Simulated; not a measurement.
Band offsets of CdS less InAs at a (110) junction, both in the zinc blende type (CdS held in this type, which need not be the stable form) on the lattice of InP, plain interfaces, from a 7/7 superlattice relaxed at PBE. Every level ran on that geometry; hybrids on coarser meshes.

Methods: PBE (plane waves to 420 eV, PAW); HSE06 (plane waves to 420 eV, PAW); HSE06 with spin-orbit coupling (plane waves to 420 eV, PAW). Geometries and values that name no level are of the first. Values not marked SOC have no spin–orbit coupling; PBE gaps are too small against experiment. Its k-point mesh 7×5×1, Fermi–Dirac width 0.01 eV. HSE06 ran on meshes of its own (5×4×5, 4×3×1, 4×3×4); its edges and gaps are taken over the mesh and over extra points off it, mostly where PBE has its edges.

```tsv
level	valence offset (eV)	conduction offset (eV)	alignment
HSE06	-1.62	+0.17	–
HSE06+SOC	-1.68	+0.14	type I
```

Task: Why is there no PBE row?

Result: PBE closes the gap, or all but closes it, in a layer or in the superlattice, so band counts don't tell its edges and its line-up can't be trusted.
